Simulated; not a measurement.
Levels about the gap of amorphous Ge24N32 (56 atoms in a cell of 735 Å³, 4.95 g/cm³; zone centre alone, so wide bands show as single levels with stretches between that a denser mesh fills), at the geometry that PBE relaxed, where it gives -0.1 GPa on a denser mesh. Exact exchange is cut at the faces of this small cell, which leaves a finite-size error. The participation number counts the atoms over which a state spreads; weights are charges in smoothed Voronoi cells. The levels come from a single point, so bond lengths are those of that geometry. Method of the levels: PBE0, scalar-relativistic without spin-orbit coupling. Sampling: the zone centre alone; Fermi-Dirac width 0.01 eV; collinear spin, started from moments on atoms (the moments died out).

Preparation: random packing, a CHGNet melt and quench, and a DFT relaxation. N atoms were pushed apart under 1.9 Å during the dynamics, to hinder bonds among them. The hot cell started wider than the set density and was brought back towards it in steps. It is the lowest in DFT energy of 2 quenches. It is a model cell: composition and starting density were chosen by hand, and all elements were melted together. No dispersion term was used. Its density started from a set value of 4.56 and ended at 4.95 g/cm³. The quench (nominally 69 K/ps over its main leg) was far faster than any real one, so the model tends to hold more defects than a real film. One small periodic cell is one sample of the glass; other quenches scatter about these values. The volume was free in the relaxation, at fixed shape. Stress components on the final sampling reach 5.0 GPa. On a 2×2×2 Γ-centred mesh force components of up to 0.25 eV/Å stay, since the relaxation ran on the zone centre alone.

```json
[
 {"E - E(highest filled), eV": "-0.93", "filling": "filled", "spin": "dn", "participation number": "8.0", "largest on": "N, 3 neighbours", "weight N": "0.89", "weight Ge": "0.11"},
 {"E - E(highest filled), eV": "-0.48", "filling": "filled", "spin": "dn", "participation number": "9.4", "largest on": "Ge, 3 neighbours", "weight N": "0.65", "weight Ge": "0.35"},
 {"E - E(highest filled), eV": "-0.48", "filling": "filled", "spin": "up", "participation number": "9.4", "largest on": "Ge, 3 neighbours", "weight N": "0.65", "weight Ge": "0.35"},
 {"E - E(highest filled), eV": "-0.35", "filling": "filled", "spin": "up", "participation number": "6.1", "largest on": "N, 3 neighbours", "weight N": "0.85", "weight Ge": "0.15"},
 {"E - E(highest filled), eV": "-0.35", "filling": "filled", "spin": "dn", "participation number": "6.1", "largest on": "N, 3 neighbours", "weight N": "0.85", "weight Ge": "0.15"},
 {"E - E(highest filled), eV": "0.00", "filling": "filled", "spin": "dn", "participation number": "6.3", "largest on": "Ge, 3 neighbours", "weight N": "0.54", "weight Ge": "0.46"},
 {"E - E(highest filled), eV": "0.00", "filling": "filled", "spin": "up", "participation number": "6.3", "largest on": "Ge, 3 neighbours", "weight N": "0.54", "weight Ge": "0.46"},
 {"E - E(highest filled), eV": "2.23", "filling": "empty", "spin": "dn", "participation number": "38.0", "largest on": "Ge, 4 neighbours", "weight N": "0.52", "weight Ge": "0.48"},
 {"E - E(highest filled), eV": "2.23", "filling": "empty", "spin": "up", "participation number": "38.0", "largest on": "Ge, 4 neighbours", "weight N": "0.52", "weight Ge": "0.48"},
 {"E - E(highest filled), eV": "3.53", "filling": "empty", "spin": "dn", "participation number": "25.8", "largest on": "Ge, 4 neighbours", "weight N": "0.50", "weight Ge": "0.50"},
 {"E - E(highest filled), eV": "3.53", "filling": "empty", "spin": "up", "participation number": "25.8", "largest on": "Ge, 4 neighbours", "weight N": "0.50", "weight Ge": "0.50"},
 {"E - E(highest filled), eV": "3.74", "filling": "empty", "spin": "dn", "participation number": "23.2", "largest on": "Ge, 4 neighbours", "weight N": "0.50", "weight Ge": "0.50"},
 {"E - E(highest filled), eV": "3.74", "filling": "empty", "spin": "up", "participation number": "23.2", "largest on": "Ge, 4 neighbours", "weight N": "0.50", "weight Ge": "0.50"},
 {"E - E(highest filled), eV": "3.91", "filling": "empty", "spin": "dn", "participation number": "24.2", "largest on": "Ge, 4 neighbours", "weight N": "0.50", "weight Ge": "0.50"}
]
```

Most localised among these is the filled level at -0.35 eV, on a N atom, which has 3 neighbours (N 1.35 Å, Ge 1.91 Å, Ge 1.92 Å).
